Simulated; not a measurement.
Consider interstitial P in bcc W, neutral cell. The step: several atoms move together, P the farthest; the atom moves 2.24 Å along (-0.50, 0.50, 0.00) of the unit cell; the moving atom starts with neighbours 2 W at 2.16, 4 W at 2.32 Å and ends with 2 W at 2.16, 4 W at 2.32 Å. DFT values are from the program (plane-wave PAW, 420 eV unless said) in a cell of 36 host sites, spin-restricted, static, with no finite-size correction. Sites that were not tried may lie lower. For the PBE band: the saddle point's order was not checked, and it lies on a symmetry element of the cell, where a band can be held.

```csv
Level,Forward barrier (eV),Cost of the band or of the saddle's single point
"CHGNet universal potential (has no charge state), its own band",0.24,-
"PBE, a 2×2×3 k-point mesh shifted by half a step, band relaxed",0.97,around 3 core-hours (rough)
"PBE, a 3×3×5 k-point mesh shifted by half a step, same geometries",1.09,roughly 8 core-minutes
"r2SCAN at 500 eV, a 2×2×3 k-point mesh shifted by half a step, same geometries",___,very roughly 5 core-minutes
```

Problem. What belongs in the gaps?

Solution. 
- r2SCAN at 500 eV, a 2×2×3 k-point mesh shifted by half a step, same geometries, Forward barrier (eV): 1.06

The program is a code for electronic structure.
